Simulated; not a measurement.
Bader charge (e) of the atoms of the slab's upper half, from the top down, for a constructed model of the (0001) surface of hcp Hf, a layer of Ti in place of the second plane (bottom of the slab: a bare face, its two planes held).

Computed with PBE (plane waves to 420 eV, PAW).

Model: 6-atom slab, 12.5 Å thick at the start, 13x13x1 mesh, Fermi-Dirac 0.1 eV, dipole correction, 2 atoms held, the rest relaxed; symmetry of the start imposed; no spin, no spin-orbit, no U. It is one candidate, not shown to be the stable structure of the face.

**Question.** The atoms and their depths (Å) are Hf6 0.00, Ti5 2.21, Hf4 4.63. Give the Bader charge (e) of each.

**Answer.** Hf6 -0.26, Ti5 0.39, Hf4 -0.13.
